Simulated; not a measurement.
Co₃AlC (Pm-3m), PBEsol, DFPT electron-phonon coupling, linearised Boltzmann equation: phonon-limited resistivity 42.7 μΩ·cm at 300 K, 58.6 μΩ·cm at 400 K.

What temperature coefficient of resistance follows, and how does it compare with 1/T?

(ρ₄₀₀ − ρ₃₀₀)/(100 K × ρ₃₀₀) = 3.72×10⁻³ K⁻¹, against 1/T = 3.33×10⁻³ K⁻¹ for a resistivity proportional to T. It lies higher because phonons are still being populated at 300 K; impurities would add a constant and lower it.

What is the classical skin depth at 100 GHz (nonmagnetic, μ₀ = 1.257×10⁻⁶ H/m)?

δ = √(ρ/(π f μ₀)) = 1040 nm.

Estimate the electronic thermal conductivity at 300 K by the Wiedemann-Franz law (L₀ = 2.44×10⁻⁸ W·Ω/K²).

L₀T/ρ = 2.44×10⁻⁸ × 300/(42.7×10⁻⁸) = 17.1 W/(m·K). Inelastic scattering puts the true Lorenz number somewhat under L₀ near and below the Debye temperature.

A metal at this level (no band gap). Only scattering by harmonic phonons is included (no impurities, grain boundaries, electron-electron scattering or thermal expansion). Spin-orbit coupling is left out. The Drude weight is small for a metal (squared plasma energy 1.76 eV²), which raises the resistivity. Halving the electron mesh (24x24x24) moves the resistivity by up to 9 % at 300 K. Smearing 0.20 eV; phonons on a 4x4x4 q mesh, which this run doesn't test.

Computed structure with no diffraction record at hand here (it may be known, metastable or hypothetical): Co3AlC (Pm-3m). Treated as nonmagnetic (a ferromagnetic start lost its moment, other orders weren't tried): Co3AlC (Pm-3m).
